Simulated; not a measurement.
**Effect of biaxial strain −4.15 %, plane normal [001], relaxed out of plane on Lu**

Base system: Lu in the hcp (Mg type) structure (space group P6_3/mmc, No. 194; a = 3.5061 Å, c = 5.4821 Å; relaxed with 0.1 eV smearing). Axes: x lies along a and z along c of the hexagonal cell.

Now apply this change: compressive biaxial strain of 4.15 % in the plane normal to [001], as in epitaxy on a mismatched substrate; the out-of-plane cell vector and the atoms relax.

All numbers come from Kohn–Sham DFT with the PBE functional, run with PAW and 420 eV plane waves, no spin-orbit coupling, earlier PAW set. Settings: 19×19×11 k-points, 0.1 eV Fermi–Dirac smearing.

```tsv
quantity	base	changed	shift
volume per atom	29.18 Å³	27.43 Å³	-1.75 Å³
shortest interatomic distance	3.407 Å	3.361 Å	-0.0468 Å
pressure (mean of the normal stresses, compression positive)	0.0 GPa	3.3 GPa	+3.3 GPa
band gap	zero	zero	–
out-of-plane strain	–	+2.31 %	–
ratio −ε⊥/ε∥	–	0.56	–
mean in-plane stress (compression positive)	–	+5.0 GPa	–
```

Final structure (turned so that z lies along the plane normal):

```
CELL_PARAMETERS angstrom
      3.36064     0.00000     0.00000
      1.68032     2.91040     0.00000
      0.00000     0.00000     5.60852
ATOMIC_POSITIONS crystal
  Lu 0.33333 0.33333 0.75000
  Lu 0.66667 0.66667 0.25000
```

Cost of the whole job for the changed cell (relaxation, final SCF and bands): very roughly 90 core-seconds.

Stability against distortions was not tested.
